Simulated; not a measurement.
Consider CaSe in the rock salt structure (space group Fm-3m, No. 225; a = 5.958 Å). Axes: x, y, z lie along the cube axes.

The change: biaxial strain −3.00 %, plane normal [001], relaxed out of plane (Cartesian); in-plane vectors clamped, the third vector and the atoms free.

All numbers come from plane-wave PAW DFT at the PBE level (unnamed code 420 eV), no SOC.

Task: Give the band edges at the high-symmetry points of the new zone, measured from its valence-band maximum.

Result: 
```
point  valence edge (eV)  conduction edge (eV)
-----  -----------------  --------------------
Γ                   0.00                  3.38
X                  -0.97                  1.95
P                  -1.62                  4.22
N                  -1.26                  4.55
M                  -0.86                  1.97
S                  -1.14                  3.47
S₀                 -1.14                  3.47
R                  -1.80                  4.25
G                  -1.80                  4.25
```

The gap is 1.95 eV, indirect, Γ → X.

Stability against distortions was not tested. k-point labels follow each cell's own Brillouin zone.
